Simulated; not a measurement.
Start of a relaxation of (InP)4/(MgSe)4 wurtzite (10-10) superlattice on InP (InP and MgSe held in this type, which need not be the stable form):

```
CELL_PARAMETERS angstrom
      4.20770     0.00000     0.00000
      0.00000     6.90156     0.00000
      0.00000     0.00000    29.29953
ATOMIC_POSITIONS crystal
  In 0.00000 0.00000 0.00000
  P  0.00000 0.37600 0.00000
  In 0.50000 0.50000 0.04144
  P  0.50000 0.87600 0.04144
  In 0.50000 0.00000 0.12433
  P  0.50000 0.37600 0.12433
  In 0.00000 0.50000 0.16577
  P  0.00000 0.87600 0.16577
  In 0.00000 0.00000 0.24866
  P  0.00000 0.37600 0.24866
  In 0.50000 0.50000 0.29010
  P  0.50000 0.87600 0.29010
  In 0.50000 0.00000 0.37299
  P  0.50000 0.37600 0.37299
  In 0.00000 0.50000 0.41443
  P  0.00000 0.87600 0.41443
  Mg 0.00000 0.00000 0.49776
  Se 0.00000 0.37600 0.49776
  Mg 0.50000 0.50000 0.53965
  Se 0.50000 0.87600 0.53965
  Mg 0.50000 0.00000 0.62343
  Se 0.50000 0.37600 0.62343
  Mg 0.00000 0.50000 0.66532
  Se 0.00000 0.87600 0.66532
  Mg 0.00000 0.00000 0.74911
  Se 0.00000 0.37600 0.74911
  Mg 0.50000 0.50000 0.79100
  Se 0.50000 0.87600 0.79100
  Mg 0.50000 0.00000 0.87478
  Se 0.50000 0.37600 0.87478
  Mg 0.00000 0.50000 0.91667
  Se 0.00000 0.87600 0.91667
```

These are PBE (plane waves to 420 eV, PAW) values and carry that method's errors. Scalar-relativistic, without spin–orbit coupling. Its k-point mesh 6×4×1, Fermi–Dirac width 0.01 eV.

Held fixed: cell quantities a, b, angles; free forces relaxed under 0.02 eV/Å.

Q: What does it relax into, and how much energy is released?

A: The energy falls by 0.218 eV, and the end has space group Pmc2_1, which the start had and the run cannot lower.

```
CELL_PARAMETERS angstrom
      4.20770     0.00000     0.00000
      0.00000     6.90156     0.00000
      0.00000     0.00000    29.42617
ATOMIC_POSITIONS crystal
  In 0.00000 0.01082 0.00458
  P  0.00000 0.37933 0.99928
  In 0.50000 0.49235 0.04179
  P  0.50000 0.86954 0.04213
  In 0.50000 0.99749 0.12478
  P  0.50000 0.37207 0.12483
  In 0.00000 0.49646 0.16604
  P  0.00000 0.87137 0.16580
  In 0.00000 0.99646 0.24839
  P  0.00000 0.37137 0.24862
  In 0.50000 0.49749 0.28965
  P  0.50000 0.87207 0.28960
  In 0.50000 0.99235 0.37264
  P  0.50000 0.36954 0.37230
  In 0.00000 0.51082 0.40985
  P  0.00000 0.87933 0.41515
  Mg 0.00000 0.99604 0.49671
  Se 0.00000 0.37686 0.49703
  Mg 0.50000 0.50461 0.53931
  Se 0.50000 0.87955 0.54045
  Mg 0.50000 0.00164 0.62362
  Se 0.50000 0.37890 0.62246
  Mg 0.00000 0.50204 0.66501
  Se 0.00000 0.87893 0.66611
  Mg 0.00000 0.00204 0.74942
  Se 0.00000 0.37893 0.74832
  Mg 0.50000 0.50164 0.79081
  Se 0.50000 0.87890 0.79197
  Mg 0.50000 0.00461 0.87512
  Se 0.50000 0.37955 0.87398
  Mg 0.00000 0.49604 0.91772
  Se 0.00000 0.87686 0.91740
```
